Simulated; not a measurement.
Step 8 of the relaxation of K interstitial in graphite, charge 0: positions (Å) and forces (eV/Å). Level of theory: PBE-D3(BJ), PAW (plane waves to 420 eV). 3×3×4 Γ-centred k-points, no spin polarisation. The cell is held at the size of pure graphite and is only one unit cell (two layers) thick, so the layers can't spread apart to make room for K, and the K–C distances are unnaturally short. The relaxation began from host sites, with small random moves. Other starts of this defect can end lower.

```
65
Lattice="9.8597 0.0000 0.0000 -4.9298 8.5387 0.0000 0.0000 0.0000 6.7497" Properties=species:S:1:pos:R:3:forces:R:3 pbc="T T T"
C     -0.0276    -0.0451     2.0473    0.0236    0.0891   -0.0346
C      0.0186     0.0130     4.7537    0.0274    0.1299    0.0136
C     -0.0295     1.3776     2.2523    0.0718   -0.1219    0.0058
C      1.2664     0.7304     4.7110   -0.1777    0.0431   -0.0160
C     -1.2639     2.0951     2.0793   -0.0951   -0.0130   -0.0463
C     -1.2300     2.1697     4.7115    0.0989    0.0298    0.0047
C     -1.2570     3.5142     1.8946   -0.0985   -0.0290   -0.0005
C      0.0174     2.8960     4.6685   -0.0650   -0.2307   -0.0581
C     -2.4870     4.2251     1.7624   -0.0058    0.0588    0.0062
C     -2.4458     4.2970     4.9607   -0.0898    0.0955    0.0091
C     -2.4891     5.6518     1.7162   -0.0063    0.0071   -0.0053
C     -1.2154     5.0071     4.9425   -0.0632    0.1392    0.0322
C     -3.7228     6.3696     1.7549    0.0391   -0.0707   -0.0148
C     -3.6789     6.4310     4.9791    0.0187   -0.0578    0.0110
C     -3.7241     7.7907     1.8753   -0.0954   -0.1031    0.0085
C     -2.4492     7.1421     4.9600    0.1068   -0.1082    0.0279
C      2.4369    -0.0381     1.8317    0.1695   -0.0522   -0.0113
C      2.4849     0.0247     4.8796    0.0091    0.0482    0.0013
C      2.4396     1.3846     1.9065    0.0378    0.0327    0.0418
C      3.7153     0.7392     4.9468    0.0874   -0.0566    0.0146
C      1.2203     2.0973     2.1232   -0.0703    0.0458    0.0167
C      1.2676     2.1730     4.6633    0.0241   -0.0187   -0.0023
C      1.2093     3.5151     1.9141    0.1000   -0.0496    0.0692
C      2.4886     2.8768     4.8674   -0.2191   -0.1259   -0.0306
C     -0.0237     4.2235     1.8396   -0.0135    0.1791   -0.0044
C      0.0172     4.2999     4.8538    0.0401    0.0046   -0.0042
C     -0.0242     5.6462     1.7132    0.0252    0.0200    0.0088
C      1.2519     5.0071     4.9388   -0.0087    0.1161    0.0169
C     -1.2571     6.3619     1.6984   -0.0348    0.0196    0.0060
C     -1.2148     6.4308     4.9898   -0.0022    0.0036    0.0021
C     -1.2620     7.7888     1.7102    0.0302   -0.0208    0.0215
C      0.0181     7.1430     4.9988   -0.0140   -0.0367   -0.0174
C      4.9027    -0.0389     1.7021    0.0531   -0.0217    0.0024
C      4.9476     0.0272     4.9949    0.0002    0.0090   -0.0049
C      4.9047     1.3830     1.7178    0.0041    0.0154    0.0154
C      6.1805     0.7404     4.9674   -0.0902   -0.0494    0.0146
C      3.6690     2.0950     1.7724    0.1026    0.0198   -0.0069
C      3.7141     2.1589     4.9545    0.1776    0.0705    0.0143
C      3.6711     3.5176     1.7563    0.0734    0.0124    0.0014
C      4.9467     2.8721     5.0165    0.0148   -0.0281   -0.0199
C      2.4375     4.2255     1.7774    0.0747    0.1061   -0.0121
C      2.4816     4.2972     4.9515    0.1218    0.1130    0.0014
C      2.4402     5.6519     1.7216    0.0272   -0.0209    0.0029
C      3.7146     5.0081     5.0218   -0.0087    0.0070   -0.0229
C      1.2091     6.3622     1.7043   -0.0449    0.0030   -0.0061
C      1.2498     6.4294     4.9963    0.0291    0.0433   -0.0130
C      1.2100     7.7886     1.7136   -0.0867   -0.0375    0.0060
C      2.4843     7.1420     4.9770   -0.1003   -0.0580    0.0140
C      7.3696    -0.0405     1.8279   -0.0862   -0.0367    0.0011
C      7.4105     0.0257     4.9127   -0.0144   -0.0115   -0.0083
C      7.3714     1.3821     1.8849    0.0248    0.0690    0.0139
C      8.6318     0.7305     4.7558    0.1613    0.1185   -0.0195
C      6.1430     2.0930     1.7597   -0.1378    0.0278    0.0036
C      6.1810     2.1607     4.9716   -0.1537    0.0242    0.0400
C      6.1404     3.5150     1.7452   -0.0818    0.0793    0.0015
C      7.4090     2.8761     4.8963    0.1137   -0.0874   -0.0308
C      4.9058     4.2301     1.7228    0.0264   -0.0009   -0.0045
C      4.9472     4.2954     5.0331   -0.0043    0.0148   -0.0231
C      4.9064     5.6565     1.7411   -0.0042   -0.1125    0.0011
C      6.1804     5.0073     5.0231    0.0134   -0.0079   -0.0356
C      3.6751     6.3677     1.7554   -0.0686   -0.0481   -0.0004
C      3.7149     6.4332     4.9870   -0.0324   -0.1346    0.0300
C      3.6722     7.7887     1.8727    0.0593   -0.0875    0.0124
C      4.9483     7.1409     4.9259    0.0019    0.0141   -0.0299
K      0.1246     1.6286     6.7517   -0.0159    0.0283   -0.0099
```

The cell's energy here lies 0.062 eV above the relaxed end, reached after 14 steps.
